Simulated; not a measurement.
WS2: response to strain

Consider WS₂ (space group P6_3/mmc, No. 194; a = 3.1541 Å, c = 12.1408 Å; layered, stacked along the Cartesian z axis). Axes: x lies along a and z along c of the hexagonal cell.

Strains are applied to the cell and any free atomic positions relax.

Computed with PBE-D3(BJ)/PAW, no SOC.

Notes on the quantities. pressure: mean of the normal stresses, compression positive.

```csv
case,largest internal atomic displacement,pressure,shortest interatomic distance
base,–,0.0 kbar,2.407 Å
tensor shear ε_xz = +1.33 %,?,0.4 kbar,2.406 Å
tensor shear ε_xz = +1.67 %,0.053 Å,0.9 kbar,2.405 Å
tensor shear ε_xz = +0.67 %,?,0.1 kbar,2.407 Å
tensor shear ε_xz = +1.00 %,0.030 Å,0.2 kbar,2.406 Å
tensor shear ε_xz = +2.00 %,0.065 Å,1.3 kbar,2.405 Å
tensor shear ε_xz = +0.33 %,–,0.0 kbar,2.407 Å
```

Some entries are withheld; estimate them.


- tensor shear ε_xz = +1.33 %, largest internal atomic displacement: 0.041 Å
- tensor shear ε_xz = +0.67 %, largest internal atomic displacement: 0.020 Å

Whether these cells are dynamically stable was not tested.
